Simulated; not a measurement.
Start of a relaxation of PtSe2 on SnS2 (SnS2 octahedral (1T); PtSe2 octahedral (1T); facing atoms over hollows or bridges; layers strained to one cell):

```xyz
6
Lattice="3.6643 0.0000 0.0000 -1.8321 3.1734 0.0000 0.0000 0.0000 26.6800" Properties=species:S:1:pos:R:3 pbc="T T T"
S      1.8321     1.0578     9.0000
Sn     0.0000     0.0000    10.4800
S      0.0000     2.1156    11.9600
Se     0.0000     0.0000    15.0600
Pt     0.0000     2.1156    16.3700
Se     1.8321     1.0578    17.6800
```

Method: PBE+D3(BJ) (plane waves to 420 eV, PAW). No spin–orbit coupling. Its k-point mesh 9×9×1, Fermi–Dirac width 0.01 eV. A dipole correction is on.

Held fixed: the whole cell; free forces relaxed under 0.012 eV/Å.

Problem. What does it relax into, and how much energy is released?

Solution. The energy falls by 0.030 eV, and the end has space group P3m1, which the start had and the run cannot lower; the largest move of an atom within the cell is 0.147 Å (Se4).

```xyz
6
Lattice="3.6643 0.0000 0.0000 -1.8321 3.1734 0.0000 0.0000 0.0000 26.6800" Properties=species:S:1:pos:R:3 pbc="T T T"
S      1.8321     1.0578     9.1094
Sn     0.0000     0.0000    10.5910
S      0.0000     2.1156    12.0799
Se     0.0000     0.0000    14.9129
Pt     0.0000     2.1156    16.2532
Se     1.8321     1.0578    17.6037
```
